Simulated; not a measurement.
Start from PbSe in the rock salt structure (space group Fm-3m, No. 225).

```
PbSe
1.0
    0.00000     3.10889     3.10889
    3.10889     0.00000     3.10889
    3.10889     3.10889     0.00000
Pb Se
1 1
Direct
  0.00000   0.00000   0.00000
  0.50000   0.50000   0.50000
```

Cartesian axes are those of the cell as printed.

Calculations: PBE (PAW; 420 eV plane waves; scalar-relativistic without spin-orbit coupling).

For the base:

| Item | Value |
|---|---|
| Valley order | L along ⟨111⟩ 0.43 eV; a point along ⟨110⟩, about 0.6 Å⁻¹ from Γ 1.22 eV |
| Pressure | -0.1 kbar |

One thing is altered: the cell is compressed by 3.00 % along z with no lateral relaxation, atoms relaxed at fixed cell.

Problem. What happens to the valley order?

Solution. The valley order (the lowest conduction-band minima on the path, energy above the VBM, named in the base's zone) goes from L along ⟨111⟩ 0.43 eV; a point along ⟨110⟩, about 0.6 Å⁻¹ from Γ 1.22 eV to L along [1-11] 0.31 eV; a point along [1-10], about 0.6 Å⁻¹ from Γ 1.15 eV.

Problem. What happens to the pressure?

Solution. The pressure (mean of the normal stresses, compression positive) increases by 16.54 kbar to 16.5 kbar.

Problem. What does the calculation give for the energy relative to the base after the change?

Solution. The energy rises by 11 meV/atom.

Spin-orbit coupling, missing from the scalar runs, can matter with Pb. The levels and masses belong to the bands next to the band gap. The cells carry an imposed strain or load. No phonon test of stability was made.
